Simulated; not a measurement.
Bond-angle distributions (per cent of the angles at each element, bins of 10°) of a relaxed model of amorphous alumina (Al₃₂O₄₈) at 3.07 g/cm³. Computed with PBE, scalar-relativistic without spin-orbit coupling (plane waves to 420 eV, PAW).

The cell was made by melting and quenching with the CHGNet potential and then relaxed with DFT. O atoms were pushed apart under 1.9 Å during the dynamics, to hinder bonds among them. The hot cell started wider than the set density and was brought back towards it in steps. It is the lowest in DFT energy of 2 quenches. It is a model cell: composition and starting density were chosen by hand, and all elements were melted together. No dispersion term was used. Its density started from a set value of 3.04 and ended at 3.07 g/cm³. The quench (nominally 280 K/ps over its main leg) was far faster than any real one, so the model tends to hold more defects than a real film. One small periodic cell is one sample of the glass; other quenches scatter about these values. Volume and shape were free in the relaxation.

Neighbours within Al-Al 2.66 Å, Al-O 2.44 Å, O-O 1.58 Å count as bonded. Two cations that share two anions don't count as bonded, nor two that share one unless they lie closer than Al-Al 2.59 Å.

```
angle (°)  at Al  at O
---------  -----  ----
50-60          0     0
60-70          0     0
70-80          7     0
80-90         19     7
90-100        20    25
100-110       17    10
110-120       14    18
120-130        8    21
130-140        4    10
140-150        4     4
150-160        3     3
160-170        3     1
170-180        2     1
```

They go with these counts of neighbours within the cut-offs, cation contacts included: Al mean 4.7, most often 5; O mean 3.1, most often 3.
